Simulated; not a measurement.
GaN (P6_3mc): electron mass 0.179 mₑ, hole mass 1.54 mₑ, dielectric constants ε∞ = 5.71 and ε₀ = 10.1, effective LO phonon energy 91 meV (band masses from PBEsol with spin-orbit coupling, rigid bands run with cell and atoms relaxed with PBEsol; dielectric constants and zone-centre modes from LDA on its own relaxed cell).

Q: Estimate a shallow donor's binding energy, its radius and the Mott density in the hydrogenic model.

A: E_d = 13.606 eV × m/ε₀² = 23.9 meV and a = 0.0529 nm × ε₀/m = 2.99 nm; n^(1/3) a = 0.26 gives 6.6e17 cm⁻³. The orbit spans many cells, so the model is sensible.

Q: Bracket the exciton binding energy.

A: The reduced mass is 0.160 mₑ, which gives 21.4 meV with ε₀ and 66.9 meV with ε∞. Both lie under the phonon energy, so the ions follow and the static value is the better guide.

Isotropic masses (harmonic means over directions) and a parabolic band; the masses carry the functional's gap error.
